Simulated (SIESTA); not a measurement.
A short convergence ladder for TlIO3 (R3m, 5 atoms in the cell)

```
CELL_PARAMETERS angstrom
      3.16025     1.82457     2.66340
     -3.16025     1.82457     2.66340
      0.00000    -3.64914     2.66340
ATOMIC_POSITIONS crystal
  Tl 0.00875 0.00875 0.00875
  I  0.50186 0.50186 0.50186
  O  0.90328 0.46189 0.46189
  O  0.46189 0.90328 0.46189
  O  0.46189 0.46189 0.90328
```

Base method: SIESTA with LDA PW92, numerical atomic orbitals DZP, PseudoDojo LDA standard norm-conserving potentials (rewritten from UPF to PSML).

Base settings: XC.functional = LDA; XC.authors = PW92; potentials = PseudoDojo LDA standard; PAO.BasisSize = DZP; PAO.EnergyShift = 0.005 Ry; MeshCutoff = 350 Ry; kgrid.MonkhorstPack = 3 3 3; OccupationFunction = FD; ElectronicTemperature = 20 meV; MaxSCFIterations = 150.

Core times come from one kind of shared machine, to one figure; runs under 30 s give none.

**The force threshold of a relaxation**

On TlIO₃ (R3m, 5 atoms in the cell): the Tl atom moved by 0.15 angstrom along the threefold axis, which keeps the R3m symmetry.

In this ladder: MD.TypeOfRun = CG; MD.Steps = 40. The two tightest thresholds use all 40 steps allowed, and the largest force left is then below both.

The mesh stays at the base's, so the ladder's end is converged at best in this setting alone.

Only quantities that move along the ladder and can be compared are tabulated.

| MD.MaxForceTol | largest force left (eV/Å) | relaxation steps | core time / last (rough) |
|---|---|---|---|
| 0.2 eV/Ang | 0.0356 | 4 | 0.1 |
| 0.1 eV/Ang | 0.0356 | 4 | 0.2 |
| 0.05 eV/Ang | 0.0356 | 4 | 0.2 |
| 0.03 eV/Ang | 0.0148 | 8 | 0.3 |
| 0.02 eV/Ang | 0.0148 | 8 | 0.3 |
| 0.01 eV/Ang | 0.0053 | 13 | 0.4 |
| 0.005 eV/Ang | 0.0035 | 15 | 0.5 |
| 0.002 eV/Ang | 0.0008 | 40 | 1 |
| 0.001 eV/Ang | 0.0008 | 40 | 1 |

Coarsest MD.MaxForceTol that holds the largest force left within 0.02 eV/Å of the last step, with all finer ones: 0.03 eV/Ang, at about 0.3 of the last step's time; the step before is off by 0.035 eV/Å.

On the base run: the starting cell comes from a database of computed structures (which also holds hypothetical and non-ambient phases and stackings), without a prior relaxation at this level. Its lattice was rescaled by up to half a per cent. Values carry the incompleteness of an atom-centred basis. In the base run, forces exceed 1 eV/Å.
